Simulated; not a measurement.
Input:

```xyz
6
Lattice="-1.5706 4.6864 2.2044 1.5706 -4.6864 2.2044 1.5706 4.6864 -2.2044" Properties=species:S:1:pos:R:3 pbc="T T T"
As     0.0000     3.1549     1.1051
As     0.0000     6.2180     1.1051
N      0.0000     0.0000     1.0454
B      0.0000     8.0769     0.1612
B      0.0000     1.2960     0.1612
B      1.5706     0.0000     1.9331
```

No spin polarisation.

Computed with Kohn–Sham DFT with the r2SCAN functional, run with PAW and 500 eV plane waves, no SOC. Γ-centred 13×13×13 mesh, Fermi–Dirac width 0.05 eV.

What is the computed band gap?

0.36 eV.

What gap character (in this cell's own zone, which can be folded) does the calculation give?

Indirect, Γ → G₀–X (33 % along).

Estimate the electron mass (principal values).

0.28, 0.35, 0.88 mₑ (off the special points).

Estimate the valence-band top at Γ (three highest levels, from the VBM).

0.00, -1.48, -1.91 eV.

These are small ordered cells, not random alloys; other orderings at the same x differ. Effective masses come from finite differences of ±0.01 Å⁻¹. No phonon test of stability was made. The cell was made from BAs by this change: x(N) = 0.333, 6 atoms, Imm2.
